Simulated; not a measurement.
The parent structure is TlI in the CsCl type structure (space group Pm-3m, No. 221; a = 4.286 Å; a model cell). Axes: x, y, z lie along the cube axes.

(Cell as relaxed with PBE.)

Levels (PAW): PBE (420 eV, no spin-orbit coupling); r2SCAN (500 eV, no spin-orbit coupling).

Each level relaxes its own structure.

```
base                      PBE    r2SCAN
-------------------  --------  --------
volume per atom      39.37 Å³  38.25 Å³
lattice parameter a   4.286 Å   4.245 Å
band gap              1.82 eV   2.08 eV
```

Perturbation: the cell is compressed by 4.00 % along z with no lateral relaxation, atoms relaxed at fixed cell.

| quantity | PBE | r2SCAN |
|---|---|---|
| band gap | 1.59 eV | 1.81 eV |
| shortest interatomic distance | 3.663 Å | 3.628 Å |
| stress (xx, yy, zz, yz, xz, xy; compression positive) | (0.41, 0.41, 1.41, 0.00, 0.00, 0.00) GPa | (0.53, 0.53, 1.66, 0.00, 0.00, 0.00) GPa |
| electron mass | 0.28 mₑ along z, 0.30 mₑ across (at R) | 0.26 mₑ along z, 0.30 mₑ across (at R) |

PBE's band gap lies 0.22 eV below r2SCAN's; PBE's shortest interatomic distance lies 0.035 Å above r2SCAN's (1.0 %). Neither level is exact; r2SCAN is the comparison here, not a measurement.

With I and Tl present, leaving out spin-orbit coupling can change the band edges. The cells carry an imposed strain or load. Effective masses come from finite differences of ±0.01 Å⁻¹. Whether these cells are dynamically stable was not tested.
